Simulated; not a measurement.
Input and output of a relaxation of the atoms for the (001) slab of MnO (cut from a parent of space group no. 225; 8 atoms in the cell).

Computed with PBEsol+U, default PAW files made with PBE (plane waves).

```xyz
8
Lattice="3.1894 0.0000 0.0000 -3.1894 3.1894 0.0000 0.0000 0.0000 22.6717" Properties=species:S:1:pos:R:3 pbc="T T T"
Mn     0.0000     0.0000    10.2239
Mn    -1.5947     1.5947     8.0000
Mn     0.0000     0.0000    14.6717
Mn    -1.5947     1.5947    12.4478
O     -1.5947     1.5947    10.2239
O      0.0000     0.0000     8.0000
O     -1.5947     1.5947    14.6717
O      0.0000     0.0000    12.4478
```
Moments meant for the start (each program seeds them in its own way; μB, in the order of the atoms Mn Mn Mn Mn O O O O): 4.0 4.0 4.0 4.0 0.0 0.0 0.0 0.0.

Reference input (self-consistent single point, DFT, PBEsol+U, plane waves, default PAW files made with PBE): basis.ecutwfc = 420 eV; kpoints.mp_grid.grid = 9 9 1; hamiltonian.xc = pbesol; hamiltonian.pseudopotentials = {kind: paw} (the program's default PAW files); hamiltonian.hubbard.sites = [{species: Mn, l: d, u_eff: 3.9}] eV; magnetization.spin_polarized = true; scf.occupations.method = gaussian; scf.occupations.width = 0.2 eV. This run's input differs from it in these lines:

```diff
@@ -27,2 +27,3 @@
   occupations: { method: gaussian, width: 0.2 }
+relax: {}
 output:
```

The program printed (abridged):

```
   [... SCF lines of the steps left out ...]
relax step   1: F+E_penalty+E_count = -17713.61271631 eV  Δ(F+E_penalty+E_count) = +0.000e0 eV  max|allowed force component| = 2.158e-1 eV/Å  Δτ_max = 0.0000 Å  (15 SCF iters, dr2 threshold 2.50e-6 eV, accepted)
relax step   2: F+E_penalty+E_count = -17713.61975055 eV  Δ(F+E_penalty+E_count) = -7.034e-3 eV  max|allowed force component| = 9.686e-2 eV/Å  Δτ_max = 0.0253 Å  (8 SCF iters, dr2 threshold 2.91e-6 eV, accepted)
relax step   3: F+E_penalty+E_count = -17713.62303854 eV  Δ(F+E_penalty+E_count) = -3.288e-3 eV  max|allowed force component| = 1.438e-2 eV/Å  Δτ_max = 0.0225 Å  (9 SCF iters, dr2 threshold 5.86e-7 eV, accepted)
relax step   4: F+E_penalty+E_count = -17713.62307396 eV  Δ(F+E_penalty+E_count) = -3.542e-5 eV  max|allowed force component| = 5.915e-4 eV/Å  Δτ_max = 0.0018 Å  (6 SCF iters, accepted)
the relaxation is at rest under the 16 symmetry operations that the run kept from its start: a minimum is not shown …
   [... lines left out ...]
WARN: an SCF from antiferromagnetic starting moments (-4.63, 4.63, -4.63, 4.63, 0.00, 0.00, 0.00, 0.00 Bohr magnetons, atom by atom) was not made, by what the …
Absolute magnetization: 20.0001 μB (∫|ρ↑−ρ↓|, with the PAW one-centre terms)
Free energy (F): -17713.623074 eV
Fermi energy:    2.626880 eV
Crystal: 8 atoms, lattice volume = 230.627 Å³
preconditioner: auto → Resta (q_TF=auto, 2.306 Å⁻¹)
spin=Collinear: Resta preconditioning applied to the charge; magnetization (m = ρ↑ − ρ↓) channel mixes plain (no charge-response kernel on spin).
spin-set hold released at iteration 7 (site moments contracting)
Absolute magnetization: 20.0001 μB (∫|ρ↑−ρ↓|, with the PAW one-centre terms)
Free energy (F): -17713.623074 eV
   [... lines left out ...]
    - { symbol: Mn, position: [0.0, 0.5, 0.549010886088888] }
    - { symbol: O, position: [0.0, 0.5, 0.4510678793220011] }
    - { symbol: O, position: [1.874341448544216e-33, 2.9070121282206514e-37, 0.35423630594206035] }
    - { symbol: O, position: [0.0, 0.5, 0.6457636940579399] }
    - { symbol: O, position: [-6.190733408125097e-34, 1.064215216511839e-37, 0.5489321206779992] }
```

The run converged. 

Summary of the result:
- Free energy E − TS (on the zero of these files): -17713.6231 eV
- Fermi level (on the code's own zero): 2.63 eV
- Pressure averaged over the cell with its vacuum: -2.51 GPa
- Size of the cell's spin moment: 20.00 μB
- Hubbard energy: 2.012 eV
- Relaxation steps: 4

The starting cell comes from a database of computed structures (which also holds hypothetical and non-ambient phases and stackings), without a prior relaxation at this level. The slab is cut from that crystal, and its faces start unrelaxed. Its lattice was rescaled in the plane by a random factor within 2.5 % of one. The magnetic order is ferromagnetic, as reached from the typed start; others were not searched systematically. With U or open f shells several self-consistent states can exist. The program warned that, by what it read of turns of the moments, another magnetic order lies lower. The relaxation keeps the symmetry of its start, so its end need not be a minimum.

These are the values that this program gave, and no reference: magnets with a U can end in a higher state.

Cost on one core of a shared machine: roughly 4 min.

Keys are those of the program.
